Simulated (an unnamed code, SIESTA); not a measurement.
A SIESTA input for a self-consistent single point of BeBiO3 (Pm-3m, 5 atoms in the cell) (DFT, GGA PBEsol with spin-orbit coupling, numerical atomic orbitals DZP, PseudoDojo PBEsol fully relativistic norm-conserving potentials (rewritten from UPF to PSML)):

```
# files in the folder: Be.psml Bi.psml O.psml (PseudoDojo PBEsol fully relativistic)
SystemName  BeBiO3
SystemLabel siesta

NumberOfAtoms                5
NumberOfSpecies              3
%block ChemicalSpeciesLabel
  1 4 Be
  2 83 Bi
  3 8 O
%endblock ChemicalSpeciesLabel
LatticeConstant              1.0 Bohr
%block LatticeVectors
     6.942475837    0.000000000    0.000000000
     0.000000000    6.942475837    0.000000000
     0.000000000    0.000000000    6.942475837
%endblock LatticeVectors
AtomicCoordinatesFormat      Ang
%block AtomicCoordinatesAndAtomicSpecies
     1.836900000    1.836900000    1.836900000  1
     0.000000000    0.000000000    0.000000000  2
     1.836900000    1.836900000    0.000000000  3
     0.000000000    1.836900000    1.836900000  3
     1.836900000    0.000000000    1.836900000  3
%endblock AtomicCoordinatesAndAtomicSpecies

XC.functional                GGA
XC.authors                   PBEsol
PAO.BasisSize                DZP
PAO.EnergyShift              0.01 Ry
PAO.Polarization.NonPerturbative true
MeshCutoff                   400 Ry
%block kgrid.MonkhorstPack
    6   0   0  0.0
    0   6   0  0.0
    0   0   6  0.0
%endblock kgrid.MonkhorstPack
OccupationFunction           MP
OccupationMPOrder            0
ElectronicTemperature        580.23 K
Spin                         spin-orbit
%block DM.InitSpin
  1 0.00 0.00 0.00
  2 0.00 0.00 0.00
  3 0.00 0.00 0.00
  4 0.00 0.00 0.00
  5 0.00 0.00 0.00
%endblock DM.InitSpin

MaxSCFIterations             150
SCF.Mixer.Method             Pulay
SCF.Mixer.Weight             0.1
SCF.Mixer.History            6
SCF.DM.Tolerance             1.0E-04
Diag.ParallelOverK           true
WriteForces                  true
```

### Question
Give the unnamed-code input for the same structure, mesh, smearing and functional.

### Answer
One input that does it (others would too):

Unnamed-code input:
```yaml
# BeBiO3
crystal:
  lattice:
    - [3.673800, 0.000000, 0.000000]
    - [0.000000, 3.673800, 0.000000]
    - [0.000000, 0.000000, 3.673800]
  atoms:
    - { symbol: Be, position: [0.500000, 0.500000, 0.500000] }
    - { symbol: Bi, position: [0.000000, 0.000000, 0.000000] }
    - { symbol: O, position: [0.500000, 0.500000, 0.000000] }
    - { symbol: O, position: [0.000000, 0.500000, 0.500000] }
    - { symbol: O, position: [0.500000, 0.000000, 0.500000] }
basis:
  ecutwfc: 420.0
kpoints:
  mp_grid:
    grid: [6, 6, 6]
hamiltonian:
  xc: pbesol
  pseudopotentials:
    paw: { folder: ./paw }
    kind: paw_fr
magnetization:
  noncollinear: true
  spin_orbit: true
scf:
  occupations:
    method: gaussian
    width: 0.05
output:
  forces: true
  eigenvalues: true
  stress: true
```

Basis, cutoffs, solver keys and any potentials are the target program's own. This input uses DFT, PBEsol with spin-orbit coupling, plane waves, PAW files made with PBE. Both were run: size of the net moment 0.00 μB/atom in SIESTA and 0.00 in the unnamed code.

On the unnamed code: the starting cell comes from a database of computed structures (which also holds hypothetical and non-ambient phases and stackings), without a prior relaxation at this level. With a pressure of about -6 GPa the cell is away from its equilibrium volume at this level.

On SIESTA: the starting cell comes from a database of computed structures (which also holds hypothetical and non-ambient phases and stackings), without a prior relaxation at this level. Values carry the incompleteness of an atom-centred basis. With a pressure of about -7 GPa the cell is away from its equilibrium volume at this level.
